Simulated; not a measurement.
H2S on the (110) surface of silicon (H on every dangling bond; a constructed slab, bottom: 2 Si), one in a cell of 42 Å², energies for each. Energies are against H2S(g), without zero-point or thermal terms; each row is named by its start (#2, #3: further inequivalent places of a kind).

Level of theory: PBE with D3(BJ) dispersion (plane waves to 420 eV, PAW).

Set-up: 35 atoms, 12.1 Å thick at the start with caps and adatoms under the adsorbate (thin: gaps and levels are the slab's own); mesh 3x4x1; 0.01 eV smearing; dipole correction on; 16 atoms held, the rest relaxed; each run with such symmetry as its start has; no spin, no spin-orbit, no U.

A negative adsorption energy means that the adsorbate is more stable on the surface than in its reference. Starts that drift may end in the same place. Heights count from the host atoms within 0.3 Å of the top one.

| starting site | E_ads (eV) | height (Å) | nearest host atom (Å) | bonded to | change of the vacuum step (eV) | lateral drift (Å) |
|---|---|---|---|---|---|---|
| top H | -0.18 | 2.50 | H 3.04 | none within bonding distance | 0.19 | 1.9 |
| hollow H-H-H | -0.17 | 2.54 | H 3.19 | none within bonding distance | 0.35 | 0.1 |
| hollow H-H-H #2 | -0.19 | 2.33 | H 2.93 | none within bonding distance | -0.02 | 0.6 |
